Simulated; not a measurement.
CdS under load (space group P6_3mc), the program with PBE with spin-orbit coupling, rigid bands. Condition of this run: biaxial stress in the c plane of 0.8 GPa (compression positive) (the target of the relaxation). Band gap 1.21 eV, N_c = 1.31e18 cm⁻³ and N_v = 4.01e19 cm⁻³ at 300 K, conductivity masses along z (a = (4.09, 0.00, 0.00) Å; b = (-2.04, 3.54, 0.00) Å; c = (0.00, 0.00, 6.76) Å) of 0.136 mₑ (electrons) and 1.63 mₑ (holes). Take k_BT = 0.02585 eV.

Q: Find the intrinsic carrier density and the intrinsic Fermi level.

A: n_i = √(N_c N_v) exp(−E_g/2k_BT) = 7.25e18 × exp(−23.40) = 5.0e8 cm⁻³. The level lies (k_BT/2) ln(N_v/N_c) = 44 meV from mid-gap (positive towards the conduction band). Each 0.1 eV added to the gap lowers n_i by a factor of 6.9.

Q: What thermal injection velocity √(2k_BT/πm) limits a ballistic channel along the direction named?

A: 1.46e7 cm/s for electrons and 4.21e6 cm/s for holes, a ratio of √(m_h/m_e) = 3.46, for dilute carriers.

Q: A film of it is 8 nm thick, with its normal along the direction named. Estimate the confinement energies in an infinite well.

A: ħ²π²/(2m t²) = 0.376 eV·nm²/(m/mₑ × t²) gives 43.2 meV for electrons and 3.60 meV for holes, so the gap would widen to about 1.26 eV. Finite barriers and nonparabolic bands lower this, and with several valleys or bands the heaviest mass along the normal sets the lowest level, not this average.

Rigid bands with the computed gap; masses take one relaxation time for all states. Geometry: cell and atoms relaxed with PBEsol.
